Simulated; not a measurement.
Bader charge (e) of the atoms of the slab's upper half, from the top down, for a constructed model of the (110) surface of bcc Nb, a layer of Hf in place of the second plane (bottom of the slab: a bare face, its two planes held).

The numbers are results of PBE (plane waves to 420 eV, PAW), not measurements.

Model: 6-atom slab, 11.8 Å thick at the start, 14x14x1 mesh, Fermi-Dirac 0.1 eV, dipole correction, 2 atoms held, the rest relaxed; held to the start's symmetry, so lower structures may exist; no spin, no spin-orbit, no U. It is one candidate, not shown to be the stable structure of the face.

Question: The atoms and their depths (Å) are Nb6 0.00, Hf5 2.39, Nb4 4.92. Give the Bader charge (e) of each.

Answer: Nb6 -0.25, Hf5 0.39, Nb4 -0.15.
